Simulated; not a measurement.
**Short convergence ladders for CuF (F-43m, 2 atoms in the cell)**

```xyz
2
Lattice="0.0000 2.4160 2.4160 2.4160 0.0000 2.4160 2.4160 2.4160 0.0000" Properties=species:S:1:pos:R:3 pbc="T T T"
Cu     0.0000     0.0000     0.0000
F      1.2080     1.2080     1.2080
```

Base method: PBEsol, default PAW files made with PBE (plane waves).

Base settings: basis.ecutwfc = 420 eV; kpoints.mp_grid.grid = 12 12 12; hamiltonian.xc = pbesol; hamiltonian.pseudopotentials = {kind: paw} (the program's default PAW files); scf.occupations.method = gaussian; scf.occupations.width = 0.1 eV.

**The width of Fermi-Dirac smearing**

In this ladder: kpoints.mp_grid.grid = 20 20 20; scf.occupations.method = fermi_dirac.

Narrow widths need finer meshes than wide ones, so the last steps can hold mesh noise.

Only quantities that move along the ladder and can be compared are tabulated; pressure and forces are left out, as mesh noise rules them at narrow widths.

| scf.occupations.width | free energy less the last step's (meV/atom) | energy extrapolated to zero width less the last step's (meV/atom) |
|---|---|---|
| 1 eV | -755.59 | -50.98 |
| 0.5 eV | -211.26 | -23.44 |
| 0.3 eV | -83.92 | -11.28 |
| 0.2 eV | -39.79 | -5.82 |
| 0.1 eV | -9.35 | -1.26 |
| 0.05 eV | 0.00 | 0.00 |

Widest scf.occupations.width that holds the energy extrapolated to zero width within 2 meV/atom: not settled: the last two steps still differ by 1.3 meV/atom, over half the tolerance, so the ladder does not show it.

Widest scf.occupations.width that holds the free energy within 5 meV/atom: not settled: the last two steps still differ by 9.3 meV/atom, over half the tolerance, so the ladder does not show it.

The extrapolation to zero width removes most of the smearing's effect on the energy.

**The width of Methfessel-Paxton smearing**

In this ladder: kpoints.mp_grid.grid = 20 20 20; scf.occupations.method = methfessel_paxton.

Narrow widths need finer meshes than wide ones, so the last steps can hold mesh noise.

Only quantities that move along the ladder and can be compared are tabulated; pressure and forces are left out, as mesh noise rules them at narrow widths.

| scf.occupations.width | free energy less the last step's (meV/atom) |
|---|---|
| 0.5 eV | 20.51 |
| 0.3 eV | 6.82 |
| 0.2 eV | 2.19 |
| 0.1 eV | -0.01 |
| 0.05 eV | 0.00 |

Widest scf.occupations.width that holds the free energy within 1 meV/atom of the last step, with all finer ones: 0.1 eV; the step before is off by 2.2 meV/atom.

On the base run: the starting cell comes from a database of computed structures (which also holds hypothetical and non-ambient phases and stackings), without a prior relaxation at this level. Its lattice was rescaled by up to half a per cent. Spin polarisation is off, so a magnetic state, if there is one, cannot be reached. In the base run, with a pressure of about -3 GPa the cell is away from its equilibrium volume at this level. The program's pressure includes its estimate of the finite-basis (Pulay) stress. The run gives no clean gap (levels at the Fermi energy touch, overlap or are partly filled at this smearing), which alone does not show that the compound is a metal.

Left out of this page: 4 runs of the series outside the window shown, repeating another row's setting, or not comparable; 1 run of the series unsound by tests on forces, stress, charge or solver warnings.

Keys are those of the program.
